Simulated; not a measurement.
The parent structure is SrO in the rock salt structure (space group Fm-3m, No. 225; a = 5.1949 Å). Axes: x, y, z lie along the cube axes.

Level of theory: PBE/PAW, scalar-relativistic without spin-orbit coupling.

Before the change:

- Shortest interatomic distance: 4.908 bohr

Now apply this change: the cell is compressed by 0.50 % along z with no lateral relaxation; the atoms relax in the strained cell.

Problem. Estimate the effect on the stress.

Solution. The stress (xx, yy, zz, yz, xz, xy; compression positive) amounts to (0.24, 0.24, 0.83, 0.00, 0.00, 0.00) GPa.

Problem. Estimate the effect on the shortest interatomic distance.

Solution. The shortest interatomic distance shrinks by 0.0245 bohr, from 4.908 bohr to 4.884 bohr.

Problem. Estimate the effect on the energy relative to the base.

Solution. The energy is nearly the same.

No phonon test of stability was made.
